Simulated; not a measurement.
We look at the surface energy of the Mo(110) slab, the mean of its two faces. Reaction: 8 Mo (bcc) → cell A.

A: a slab of Mo (bcc, Im-3m) cut along (110), 8 atoms, oblique cell of 3.16 × 2.74 Å (7.1 Å²), symmetry Cmme, 15.5 Å thick under 16 Å of vacuum, in-plane vectors held at the crystal's; planes from bottom to top: Mo × 8; all atoms within 0.5 Å of the crystal's sites, so no reconstruction; spin state with PBE: run without spin.

The program with PAW potentials; structures come from PBE relaxations, nuclei static, no net charge. The program runs with its default PAW set. Other levels take these structures. The lattices are those relaxed with PBE, so at other levels the solids can be strained, which adds to the spread. The PBE and r2SCAN runs included a dispersion term (D3(BJ) and D4), which is taken off here; the other levels were run without one.

Measured surface energy, not of this face alone: 2.90 J/m² (average face, approximate extrapolation to 0 K; as tabulated in arXiv:mtrl-th/9602003). It is no value for one ideal face, so it sets the scale and ranks no level.

Task: What do the levels (PBE, LDA, PBEsol, RPBE, r2SCAN) give beside the measured value?

Result: 
```json
[
 {"Level": "PBE", "computed (J/m²)": "2.82", "computed less measured": "-0.08"},
 {"Level": "LDA", "computed (J/m²)": "3.22", "computed less measured": "0.32"},
 {"Level": "PBEsol", "computed (J/m²)": "3.12", "computed less measured": "0.22"},
 {"Level": "RPBE", "computed (J/m²)": "2.64", "computed less measured": "-0.26"},
 {"Level": "r2SCAN", "computed (J/m²)": "3.03", "computed less measured": "0.13"}
]
```

The levels span 0.58 J/m², from RPBE (2.64) to LDA (3.22).
